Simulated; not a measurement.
# BAs in the zinc blende structure (space group F-43m, No. 216)

```
BAs
1.0
    0.00000     2.39129     2.39129
    2.39129     0.00000     2.39129
    2.39129     2.39129     0.00000
As B
1 1
Direct
  0.75000   0.75000   0.75000
  0.00000   0.00000   0.00000
```

Computed with an electronic-structure code, r2SCAN, PAW, cutoff 500 eV, without spin-orbit coupling, earlier PAW set. Γ-centred 12×12×12 mesh, Fermi–Dirac width 0.05 eV.

| Quantity | Value |
|---|---|
| Volume per atom | 13.67 Å³ |
| Density | 5.21 g/cm³ |
| Band gap | 1.38 eV, indirect, Γ → Γ–X (76 % along) |
| Electron mass (principal values) | 0.21, 0.21, 1.1 mₑ |
| Hole mass (degenerate bands, along [100]) | 0.21, 0.22, 0.22 mₑ |
| Lowest conduction-band minima above the VBM | a point along ⟨100⟩, about 1.0 Å⁻¹ from Γ 1.38 eV |
| Total energy | -2510.678 eV/atom (σ→0; compares only within this code and set-up) |

Masses are band curvatures over ±0.01 Å⁻¹ around the edge. No phonon test of stability was made.
